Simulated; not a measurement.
**(Al,Ga)N: Al3GaN4**

A 32-atom cell of (Al,Ga)N started in the zinc blende structure, site fractions Al 0.750, Ga 0.250, short-range order -0.06 among the nearest mixed sites (0 is random, a negative value favours unlike neighbours), space group Cm at the end.

The mixing enthalpy is taken against the end members in the zinc blende type (which need not be the stable form of AlN and GaN), relaxed in the same cell and mesh.

Levels used, each named beside its values: PBE (plane waves to 420 eV, PAW); HSE06 (plane waves to 420 eV, PAW). Geometries and values that name no level are of the first. No spin–orbit coupling; PBE gaps are too small against experiment. Its k-point mesh 3×3×3, Fermi–Dirac width 0.01 eV. HSE06 ran on meshes of its own (2×2×2); its edges and gaps are taken over the mesh and over extra points off it, mostly where PBE has its edges.

* **volume per atom**: 10.93 Å³
* **Al–N bonds**: 1.908 Å on average, from 1.892 to 1.916 (48)
* **Ga–N bonds**: 1.966 Å on average, from 1.954 to 1.973 (16)
* **mixing enthalpy per site of the mixed sublattice**: 3 meV
* **departure of the mean lattice parameter from Vegard's line**: under 0.15 %, inside the noise of the relaxations
* **PBE gap over the mesh and listed points off it**: 3.24 eV
* **HSE06 gap (2×2×2 mesh)**: 4.47 eV

```xyz
32
Lattice="-4.4385 4.4385 4.4393 4.4386 -4.4386 4.4394 4.4385 4.4386 -4.4393" Properties=species:S:1:pos:R:3 pbc="T T T"
Al     4.4443     2.2135    -2.2316
Al     4.4322    -0.0067     0.0004
Al     4.4319    -2.2137     2.2184
Ga     2.2130     4.4448    -2.2341
Al     0.0069    -0.0064    -0.0002
Ga     2.2119     2.1985    -0.0015
Al     2.2264    -0.0064     2.2198
Al     4.4463     2.2115     2.2344
Al     2.2260    -2.2130     4.4397
Al    -0.0200     4.4456     0.0013
Al    -0.0056     2.2259     2.2183
Ga     2.2107     4.4471     2.2339
Ga     0.0208     0.0073     4.4378
Al     2.2257     2.2123     4.4391
Al    -2.2129     4.4314     2.2197
Al    -2.2263     2.2393     4.4406
N      1.1431    -1.1434     3.2942
N      5.5141     1.1437     1.0698
N      1.0515     3.3358    -1.1057
N     -1.1165     1.1677     3.3337
N      1.0762     1.0718     1.1502
N      3.3555     3.3023     1.1394
N      3.3227     1.1074     3.3252
N     -3.3267     3.3351     3.3252
N     -1.1116     3.3307     1.1098
N      1.0847     5.5731     1.0707
N      1.0809     3.2949     3.3650
N      3.3629    -3.3002     3.3650
N      1.1475     1.1430     5.5895
N      3.3574     3.3004    -3.3607
N      3.3626     1.0762    -1.1451
N      3.3270    -1.1076     1.1098
```
